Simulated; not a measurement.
LiTaO3: element substitutions

Consider LiTaO3 (space group P4/mbm, No. 127; a = 5.3692 Å, c = 3.9149 Å; a cell from a computed database, its experimental status unchecked).

Each row replaces one element on all its sites; cell and atoms are relaxed.

Method: PBEsol, scalar-relativistic without spin-orbit coupling.

```tsv
variant	c/a ratio	shortest interatomic distance
base	0.729	1.957 Å
O → N	0.797	1.330 Å
Ta → Mg	0.799	1.395 Å
Li → H	0.714	1.909 Å
```

The magnetic state is the one reached from the starting moments; the real material's order can differ, and small cells can't hold many antiferromagnetic ones. Whether these cells are dynamically stable was not tested. As relaxed here, LiTaN3, LiMgO3 and TaHO3 are hypothetical phases, not in the database extracts checked. No Hubbard U is applied, and correlation can decide whether such a compound is a metal. Spin-polarised in the final run: LiMgO3; the other runs are not.
